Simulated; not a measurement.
# Zn(S,Se): Zn2SSe

A 64-atom cell of Zn(S,Se) started in the zinc blende structure, site fractions S 0.500, Se 0.500, short-range order -0.04 among the nearest mixed sites of the first mixed sublattice (0 is random, a negative value favours unlike neighbours), space group P1 at the end.

The mixing enthalpy is taken against the end members in the zinc blende type, relaxed in the same cell and mesh.

Computed with PBE (plane waves to 420 eV, PAW). Spin–orbit coupling is left out; PBE gaps are too small against experiment. Its k-point mesh 2×2×2 shifted by 0.5, 0.5, 0.5, Fermi–Dirac width 0.01 eV.

The volume per atom comes out as 21.80 Å³, the Se–Zn bonds (within 1.22 times the sum of covalent radii) is 2.466 Å on average, from 2.447 to 2.481 (64) and the S–Zn bonds (within 1.22 times the sum of covalent radii) is 2.374 Å on average, from 2.354 to 2.396 (64). The mixing enthalpy per site of the mixed sublattice is 17 meV and the departure of the mean lattice parameter from Vegard's line comes out as under 0.15 %, inside the noise of the relaxations. The PBE gap over the mesh and listed points off it comes out as 1.50 eV and the gap bowing from this cell (PBE) is 0.3 eV.

```
CELL_PARAMETERS angstrom
     11.17466     0.00053    -0.00036
      0.00053    11.17312     0.00005
     -0.00036     0.00005    11.17604
ATOMIC_POSITIONS crystal
  Zn 0.49823 0.00128 0.99935
  Zn 0.75186 0.26057 0.99877
  Zn 0.75657 0.00624 0.25629
  Zn 0.00530 0.99629 0.99407
  Zn 0.24892 0.25947 0.99917
  Zn 0.50246 0.49645 0.00222
  Zn 0.74709 0.74358 0.00372
  Zn 0.24479 0.99622 0.25541
  Zn 0.49337 0.25558 0.24703
  Zn 0.75187 0.49996 0.24215
  Zn 0.49373 0.99624 0.50500
  Zn 0.76026 0.25108 0.49987
  Zn 0.75167 0.00084 0.75022
  Zn 0.00453 0.49511 0.00338
  Zn 0.24126 0.74706 0.99864
  Zn 0.99615 0.25598 0.25438
  Zn 0.24513 0.49558 0.24753
  Zn 0.50376 0.74255 0.24591
  Zn 0.00515 0.00566 0.49589
  Zn 0.24526 0.25551 0.50457
  Zn 0.49802 0.49891 0.50810
  Zn 0.74710 0.74282 0.50492
  Zn 0.24508 0.99746 0.74499
  Zn 0.49925 0.26025 0.75011
  Zn 0.74760 0.49532 0.74575
  Zn 0.00986 0.74832 0.25186
  Zn 0.00476 0.49638 0.50437
  Zn 0.24474 0.75235 0.50375
  Zn 0.00559 0.25484 0.74560
  Zn 0.24530 0.49644 0.74647
  Zn 0.49699 0.74804 0.74143
  Zn 0.00838 0.74740 0.74947
  Se 0.62665 0.12934 0.12518
  S  0.87732 0.37655 0.12494
  S  0.88007 0.12854 0.37677
  Se 0.12380 0.12820 0.12607
  S  0.37281 0.37833 0.12360
  S  0.62501 0.61998 0.12347
  Se 0.87800 0.87357 0.12634
  Se 0.37090 0.12722 0.37784
  Se 0.62627 0.37651 0.37556
  Se 0.87810 0.62195 0.37535
  Se 0.62474 0.12849 0.62456
  S  0.87830 0.37555 0.62520
  Se 0.87834 0.12975 0.87385
  S  0.12490 0.62159 0.12516
  Se 0.37178 0.87190 0.12515
  S  0.12388 0.37545 0.37654
  Se 0.37176 0.62307 0.37654
  Se 0.62505 0.87362 0.37627
  S  0.12505 0.12699 0.62382
  S  0.37155 0.37645 0.62630
  S  0.62346 0.62137 0.62663
  Se 0.87947 0.87455 0.62331
  Se 0.37158 0.12813 0.87184
  S  0.62514 0.37804 0.87455
  Se 0.87697 0.62070 0.87435
  S  0.12465 0.87452 0.37833
  S  0.12625 0.62295 0.62473
  S  0.37004 0.87329 0.62513
  S  0.12478 0.37668 0.87338
  Se 0.37318 0.62196 0.87368
  Se 0.62355 0.87176 0.87339
  S  0.12663 0.87323 0.87175
```
